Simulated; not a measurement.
## Hypothetical fluorite ZrSe2 under a change: x(C) = 0.25, 6 atoms, R3m

Consider ZrSe2 in the fluorite structure (space group Fm-3m, No. 225; a = 6.508 Å; a hypothetical phase, not in the database extracts checked).

The other end (x = 1) is ZrC$_{2}$ in the fluorite structure (space group Fm-3m, No. 225; a hypothetical phase, not in the database extracts checked): 12.36 Å³/atom, gap zero; this end may not be an ambient phase.

It is then changed as follows: C replaces 25.0 % of the Se, ordered in a cell of 6 atoms (starting symmetry R3m) and fully relaxed.

The values are results of DFT with PBEsol, PAW potentials and a 420 eV plane-wave cutoff, without spin-orbit coupling, earlier PAW set, not measurements. k-mesh 12×12×12 (Γ-centred); smearing 0.05 eV (Fermi–Dirac).

The volume per atom falls by 2.76 Å³ to 20.21 Å³ and the density decreases by 0.098 g/cm³ (6.00 g/cm³ → 5.91 g/cm³). The shortest interatomic distance decreases by 0.688 Å (2.818 Å → 2.130 Å) and the band gap is still zero. The relaxed cell no longer has the fluorite arrangement: the atoms shift far along the threefold axis, and one of the two Zr ends with a single close C neighbour at 2.13 Å. The changes in volume, distance and energy thus include this reconstruction, not only the replacement of Se by C. The mixing energy is +0.12 eV/atom (to 0.01 eV only: unlike meshes or grids) (against an end that may be hypothetical).

Each cell is one ordered arrangement of few atoms, which overstates ordering effects compared with a random alloy. No phonon test of stability was made. The final runs are not spin-polarised. Zr2Se3C and ZrC2 have a high density of states at the Fermi level and may be magnetic at this level.
